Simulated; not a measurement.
**Band gap of Al₄C₃ (R-3m, No. 166) at several levels of theory**

No measured value is used here.

```json
[
 {"level (code)": "LDA", "value (eV)": "1.31 (indirect)", "cell (Å³/atom)": "11.20"},
 {"level (code)": "PBEsol", "value (eV)": "1.25 (indirect)", "cell (Å³/atom)": "11.48"},
 {"level (code)": "PBEsol-D3(BJ)", "value (eV)": "1.24 (indirect)", "cell (Å³/atom)": "11.24"},
 {"level (code)": "r²SCAN+rVV10", "value (eV)": "1.68 (indirect)", "cell (Å³/atom)": "11.42"},
 {"level (code)": "HSE06", "value (eV)": "2.16 (indirect)", "cell (Å³/atom)": "11.41"},
 {"level (code)": "PBE0", "value (eV)": "2.86 (indirect)", "cell (Å³/atom)": "11.40"},
 {"level (code)": "Hartree–Fock", "value (eV)": "8.33 (indirect)", "cell (Å³/atom)": "11.54"},
 {"level (code)": "G0W0@PBEsol", "value (eV)": "2.40 (indirect)", "cell (Å³/atom)": "11.42"}
]
```

Computed values are for a static lattice.  Values are at the level's own equilibrium cell; G0W0@PBEsol at the measured cell. Cutoffs and k meshes differ between the levels. The program's density-functional and Hartree–Fock values are scalar-relativistic unless marked +SOC, with PAW data made under PBE.

The program is an electronic-structure code.
